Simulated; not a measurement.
## Cost against accuracy: kpoints.mp_grid.grid for HfGeSe (P4/nmm, 6 atoms in the cell)

```
CELL_PARAMETERS angstrom
      3.74067     0.00000     0.00000
      0.00000     3.74067     0.00000
      0.00000     0.00000     8.30234
ATOMIC_POSITIONS crystal
  Hf 0.00000 0.50000 0.73972
  Hf 0.50000 0.00000 0.26028
  Ge 0.00000 0.00000 0.00000
  Ge 0.50000 0.50000 0.00000
  Se 0.50000 0.00000 0.62159
  Se 0.00000 0.50000 0.37841
```

Method: PBEsol, default PAW files made with PBE (plane waves).

Base settings: basis.ecutwfc = 420 eV; kpoints.mp_grid.grid = 9 9 4; hamiltonian.xc = pbesol; hamiltonian.pseudopotentials = {kind: paw} (the program's default PAW files); scf.occupations.method = fermi_dirac; scf.occupations.width = 0.1 eV.

Misses are taken against the tightest run, 21 21 10, which need not be fully converged itself. The energy is the free energy per atom.

The count of work is k-points × plane waves × bands × iterations; it is no time, and leaves out set-up, grids and terms that scale otherwise. Core times come from one kind of shared machine and are given to one figure; runs under 30 s give none.

The starting cell comes from a database of computed structures (which also holds hypothetical and non-ambient phases and stackings), without a prior relaxation at this level. Its lattice was rescaled by a random factor within 2.5 % of one. In the base run, with a pressure of about -6 GPa the cell is away from its equilibrium volume at this level. The program's pressure includes its estimate of the finite-basis (Pulay) stress.

The runs (kpoints.mp_grid.grid): 1 1 1 | 2 2 1 | 3 3 2 | 4 4 2 | 5 5 3 | 6 6 3 | 7 7 4 | 8 8 4 | 9 9 4 | 10 10 5 | 12 12 6 | 14 14 7 | 17 17 8 | 21 21 10.

Q: Which is the coarsest setting among those run that, with all tighter ones, holds the energy within 10 meV/atom of the reference, and what does it save?

A: 4 4 2, off by 2.9 meV/atom; it needs 0.027 of the reference's count of work.

Q: Which is the coarsest setting among those run that, with all tighter ones, holds the energy within 2 meV/atom of the reference, and what does it save?

A: 7 7 4, off by 1.0 meV/atom; it needs 0.076 of the reference's count of work.

Q: What does the step from 6 6 3 to 8 8 4 buy?

A: It takes the miss in the energy from 3.1 to 0.51 meV/atom, for 2.2 times the count of work.

| kpoints.mp_grid.grid | energy less reference (meV/atom) | pressure less reference (GPa) | largest difference in the force on any atom (eV/Å) | count of work / reference | core time / reference (rough) |
|---|---|---|---|---|---|
| 1 1 1 | 2043.95 | 20.27 | 3.480 | 0.0025 | – |
| 2 2 1 | 319.86 | 0.90 | 0.267 | 0.0061 | – |
| 3 3 2 | 28.16 | 1.07 | 0.043 | 0.011 | – |
| 4 4 2 | 2.94 | 0.13 | 0.068 | 0.027 | – |
| 5 5 3 | 5.78 | 0.24 | 0.022 | 0.030 | – |
| 6 6 3 | -3.14 | 0.00 | 0.005 | 0.051 | – |
| 7 7 4 | 1.01 | 0.03 | 0.033 | 0.076 | – |
| 8 8 4 | -0.51 | 0.00 | 0.005 | 0.11 | – |
| 9 9 4 | -0.24 | -0.02 | 0.016 | 0.11 | – |
| 10 10 5 | -0.09 | 0.01 | 0.003 | 0.16 | – |
| 12 12 6 | 0.03 | 0.00 | 0.002 | 0.28 | 0.2 |
| 14 14 7 | 0.06 | 0.00 | 0.001 | 0.36 | 0.3 |
| 17 17 8 | 0.00 | 0.00 | 0.001 | 0.57 | 0.5 |
| 21 21 10 | 0.00 | 0.00 | 0.000 | 1.0 | 1 |

Keys are those of the program.
